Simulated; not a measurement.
Band structure of the (101) slab of ZrS2 (cut from a parent of space group no. 164; 6 atoms in the cell).

```xyz
6
Lattice="3.7010 0.0000 0.0000 -1.8505 6.8526 0.0000 0.0000 0.0000 19.2485" Properties=species:S:1:pos:R:3 pbc="T T T"
Zr     0.9252     6.7450     8.2115
Zr    -0.9252     5.2459    11.0370
S      0.9252     4.4719     9.4229
S      2.7757     2.1655     7.0000
S      2.7757     2.9728    12.2485
S      0.9252     0.6664     9.8256
```

Level of theory: PBE (plane waves, PAW).

Settings: basis.ecutwfc = 420 eV; kpoints.mp_grid.grid = 6 6 1; hamiltonian.xc = pbe; hamiltonian.pseudopotentials = {kind: paw} (the program's default PAW files); scf.occupations.method = methfessel_paxton; scf.occupations.width = 0.1 eV; kpoints.band_path.npoints = 10; efield.axis = 3; efield.dipole_correction = true.

The starting cell comes from a database of computed structures (which also holds hypothetical and non-ambient phases and stackings), without a prior relaxation at this level. The slab is cut from that crystal, and its faces are unrelaxed. Its lattice was rescaled in the plane by a random factor within 2.5 % of one. Spin polarisation is off, though cut faces can carry moments; the slab shows no gap.

Levels in eV from the Fermi level, bands 21 to 28:
```json
[
 {"point": "Γ", "21": "-0.77", "22": "-0.66", "23": "0.02", "24": "0.19", "25": "0.20", "26": "0.33", "27": "0.76", "28": "1.60"},
 {"point": "X", "21": "-1.03", "22": "-1.03", "23": "-0.82", "24": "-0.68", "25": "0.39", "26": "0.72", "27": "1.18", "28": "1.43"},
 {"point": "A1", "21": "-1.03", "22": "-1.03", "23": "-0.82", "24": "-0.68", "25": "0.39", "26": "0.72", "27": "1.18", "28": "1.43"},
 {"point": "Y", "21": "-1.03", "22": "-0.43", "23": "-0.01", "24": "0.14", "25": "0.18", "26": "0.30", "27": "0.77", "28": "1.54"}
]
```

Bands cross the Fermi level along this path, so the cell is metallic at this level.

Keys are those of the program.
